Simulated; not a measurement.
Symmetric slabs, relaxed from ideal cuts in 1x1 cells, of oxides: surface energy (J/m²) by functional, in the program (plane waves, PAW). All structures are PBE's; the other columns are single points with references at the same level. No spin-orbit coupling, Hubbard U or dispersion. A star marks a polymorph or high-symmetry phase that is not the 0 K ground state.

```tsv
system	PBE	LDA	PBEsol	RPBE	r2SCAN
tetragonal HfO2* (111) (cut with O on top), ideal cut with outer spacing 0.44 Å	1.20	1.64	[?]	0.95	1.52
cubic HfO2* (110) (cut with Hf + 2 O on top), ideal cut with outer spacing 1.80 Å	1.33	1.75	1.53	1.10	[?]
tetragonal HfO2* (101) (cut with O on top), ideal cut with outer spacing 0.34 Å	1.11	1.53	[?]	0.89	1.39
beta Ga2O3 (100) (cut with Ga + 2 O on top), ideal cut with outer spacing 0.12 Å	0.47	0.82	0.64	0.29	0.72
rutile TiO2 (101) (cut with 2 O on top), ideal cut with outer spacing 0.76 Å	0.98	1.37	1.16	0.76	1.27
hexagonal La2O3 (11-20) (cut with 2 La + 3 O on top), ideal cut with outer spacing 1.97 Å	0.95	1.22	1.07	0.79	1.14
alpha Ga2O3* (10-11) (cut with O on top), ideal cut with outer spacing 0.38 Å	1.20	1.72	1.48	0.94	[?]
anatase TiO2 (110) (cut with 2 O + Ti on top), ideal cut with outer spacing 1.34 Å	1.06	1.44	1.22	0.84	1.35
monoclinic ZrO2 (011) (cut with 2 O on top), ideal cut with outer spacing 0.16 Å	1.30	1.63	1.45	1.11	1.56
beta Ga2O3 (111) (cut with 3 O on top), ideal cut with outer spacing 0.07 Å	1.21	1.66	[?]	[?]	1.57
monoclinic ZrO2 (111) (cut with 2 O on top), ideal cut with outer spacing 0.23 Å	1.09	1.53	1.30	0.86	–
hexagonal La2O3 (10-10) (cut with La + O on top), ideal cut with outer spacing 1.14 Å	1.30	1.63	1.45	1.09	1.54
```

Question: Fill in the missing entries.

Answer: 
- tetragonal HfO2* (111) (cut with O on top), ideal cut with outer spacing 0.44 Å, PBEsol: 1.41
- cubic HfO2* (110) (cut with Hf + 2 O on top), ideal cut with outer spacing 1.80 Å, r2SCAN: 1.64
- tetragonal HfO2* (101) (cut with O on top), ideal cut with outer spacing 0.34 Å, PBEsol: 1.31
- alpha Ga2O3* (10-11) (cut with O on top), ideal cut with outer spacing 0.38 Å, r2SCAN: 1.59
- beta Ga2O3 (111) (cut with 3 O on top), ideal cut with outer spacing 0.07 Å, PBEsol: 1.43
- beta Ga2O3 (111) (cut with 3 O on top), ideal cut with outer spacing 0.07 Å, RPBE: 0.99

The rows are a random draw from the class, without slabs that broke up, higher cuts of a face and adsorbates that left their site. Mean shift from PBE over these rows: LDA 0.39 J/m² (from 0.27 to 0.51, 12 rows); PBEsol 0.19 J/m² (from 0.12 to 0.28, 12 rows); RPBE -0.22 J/m² (from -0.26 to -0.16, 12 rows); r2SCAN 0.29 J/m² (from 0.19 to 0.39, 11 rows).

The program is a quantum-chemistry and plane-wave code.
